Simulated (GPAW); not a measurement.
# σyy against uniaxial strain in rock-salt HfN (space group 225): C12 (GPAW, PBE)

```
CELL_PARAMETERS angstrom
      0.00000     2.27521     2.27521
      2.24108     0.00000     2.27521
      2.24108     2.27521     0.00000
ATOMIC_POSITIONS crystal
  Hf 0.00000 0.00000 0.00000
  N  0.50000 0.50000 0.50000
```

Computed with PBE, GPAW PAW datasets PBE (gpaw-data 1.0.1) (plane waves; GPAW). Settings: mode = pw; ecut = 1040 eV; xc = PBE; kpts = 24 24 24; mesh shift (steps) = 0 0 0; occupations.name = fermi-dirac; occupations.width = 0.05 eV; nbands = -10; convergence.density = 1e-06 e/electron; convergence.energy = 1e-06 eV/electron; symmetry.symmorphic = false; symmetry.tolerance = 0.0005; maxiter = 100. The cell above is the first row's. The rows stretch one cube axis (x) by the strain ε and hold the other two. Stress is positive in tension. In all rows fractional positions and the k mesh are held.

| ε (%) | σyy (GPa) |
|---|---|
| -1.5 | ? |
| -1.0 | -1.08 |
| -0.5 | -0.52 |
| 0.0 | 0.03 |
| 0.5 | 0.57 |
| 1.0 | 1.10 |
| 1.5 | 1.63 |

The 6 complete rows are fitted with a parabola, σyy against ε. Least squares gives σyy = 0.029 + 1.0911·ε - 0.0164·ε². Residuals (row less fit): -0.002, 0.001, 0.001, 0.000, -0.004, 0.001; standard error 0.003 (degrees of freedom: 3). The slope at ε = 0, 1.0911 GPa per cent, gives C12 ≈ 100 × 1.0911 = 109 GPa, for the static lattice.

Problem. Predict the withheld σyy at ε = -1.5 from the fit, and compare with the calculation.

Solution. σyy = 0.029 + 1.0911 × (-1.5) - 0.0164 × (-1.5)² = -1.645 GPa. The calculation gives -1.66 GPa, 0.015 GPa below the prediction (0.5 % of the range of σyy in the table). The row lies outside the fitted rows, so this is an extrapolation. From the scatter of the fitted rows alone, a prediction at this place has a standard error of 0.005 GPa, so the miss is 2.9 times that.

Carrying the step between the two nearest rows on in a straight line would have given -1.64, off by 0.02; series whose last step already gives the withheld value aren't shown. The reference cell has the volume at which an earlier scan in this program and functional put its minimum by a fit. The runs keep the symmetry of the cell, so they don't test it for distortions. The unstrained cell stands at a pressure of -0.03 GPa, and the constants belong to that pressure. By symmetry this strain leaves no force on the atoms; the largest in the rows is 0.000 eV/Å. Spin-orbit coupling is off. Without a gap such slopes are sensitive to mesh and smearing. 1 of the planned runs didn't end soundly and are left out. Cutoffs and mesh are single choices, not tested for convergence of this quantity. Series with a scatter that would blur these digits, or in which a gap closes, are not shown. Strain series were run only where this level's volume lies within 10 % of a first guess from the measured size.
